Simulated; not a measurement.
## Ag2O, response to strain

Base system: Ag2O (space group Pn-3m, No. 224).

```
Ag2O
1.0
    4.81239     0.00000     0.00000
    0.00000     4.81239     0.00000
    0.00000     0.00000     4.81239
Ag O
4 2
Direct
  0.75000   0.25000   0.75000
  0.25000   0.75000   0.75000
  0.75000   0.75000   0.25000
  0.25000   0.25000   0.25000
  0.00000   0.00000   0.00000
  0.50000   0.50000   0.50000
```

Cartesian axes are those of the cell as printed.

Strains are applied to the cell and any free atomic positions relax; under biaxial strain the out-of-plane vector relaxes too.

Computed with plane-wave PAW DFT at the PBE level (unnamed code 420 eV), no spin-orbit coupling.

Notes on the quantities. energy relative to the base: free energy F; pressure: mean of the normal stresses, compression positive.

```tsv
case	energy relative to the base	shortest interatomic distance	pressure
base	0 meV/atom	2.084 Å	0.0 GPa
biaxial strain +0.50 %, plane normal [111], relaxed out of plane	0.0 meV/atom	2.082 Å	0.0 GPa
biaxial strain +1.00 %, plane normal [111], relaxed out of plane	+0.1 meV/atom	2.081 Å	-0.1 GPa
biaxial strain +1.50 %, plane normal [111], relaxed out of plane	+0.2 meV/atom	2.079 Å	-0.1 GPa
biaxial strain +2.00 %, plane normal [111], relaxed out of plane	[?]	2.078 Å	[?]
biaxial strain +2.50 %, plane normal [111], relaxed out of plane	+0.9 meV/atom	2.077 Å	-0.3 GPa
```

Problem. Fill in the withheld entries from the trend.

Solution. 
- biaxial strain +2.00 %, plane normal [111], relaxed out of plane, energy relative to the base: +0.5 meV/atom
- biaxial strain +2.00 %, plane normal [111], relaxed out of plane, pressure: -0.2 GPa

A case with no gap was solved on a k-mesh chosen for an insulator, which is coarse for it. Whether these cells are dynamically stable was not tested. PBE gives the unstrained cell no gap, though real Ag2O is a semiconductor. The final runs are not spin-polarised.
